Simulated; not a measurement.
The parent structure is InP in the zinc blende structure (space group F-43m, No. 216; a = 5.907 Å).

Structures relaxed with r2SCAN (PAW, no spin-orbit coupling).

Base:

Simulated powder pattern, Cu Kα1, λ = 1.54056 Å (kinematic, ideal powder, no thermal factors, no anomalous dispersion; the 14 strongest lines at most, above 2 %, up to 2θ = 90°):

| 2θ (°) | I/Imax (%) | hkl |
|---|---|---|
| 26.11 | 100 | (111) |
| 30.24 | 26 | (200) |
| 43.29 | 56 | (220) |
| 51.25 | 45 | (311) |
| 53.71 | 6.9 | (222) |
| 62.88 | 8.8 | (400) |
| 69.28 | 18 | (331) |
| 71.35 | 8.4 | (420) |
| 79.41 | 18 | (422) |
| 85.31 | 14 | (511) |

Now apply this change: As replaces 50.0 % of the P, ordered in a cell of 8 atoms (starting symmetry Cm) and fully relaxed.

Starting cell:

```xyz
8
Lattice="0.0000 -3.0049 -3.0049 -3.0049 -3.0049 6.0098 -6.0098 3.0049 -3.0049" Properties=species:S:1:pos:R:3 pbc="T T T"
As    -4.5074    -1.5025     1.5025
P     -7.5123    -1.5025    -1.5025
As    -4.5074     1.5025    -1.5025
P     -1.5025    -1.5025    -1.5025
In     0.0000     0.0000     0.0000
In    -3.0049     0.0000    -3.0049
In    -3.0049    -3.0049     0.0000
In    -6.0098     0.0000     0.0000
```

Predict the new powder pattern.


Simulated powder pattern, Cu Kα1, λ = 1.54056 Å (kinematic, ideal powder, no thermal factors, no anomalous dispersion; the 14 strongest lines at most, above 2 %, up to 2θ = 90°):

```tsv
2θ (°)	d (Å)	I/Imax (%)	hkl
25.67	3.468	100	(111)
29.72	3.003	12	(3 1 -1)
42.54	2.124	67	(020)
50.34	1.811	45	(2 2 -2)
52.75	1.734	3.1	(222)
61.71	1.502	3.5	(404)
61.73	1.501	7.1	(6 2 -2)
67.97	1.378	18	(131)
69.99	1.343	3.7	(3 3 -1)
77.84	1.226	21	(531)
83.57	1.156	13	(7 3 -1)
```

The indices refer to each structure's own conventional cell; one index is shown for lines that coincide. The space group is now Cm (No. 8).

Each cell is one ordered arrangement of few atoms, which overstates ordering effects compared with a random alloy. Stability against distortions was not tested.
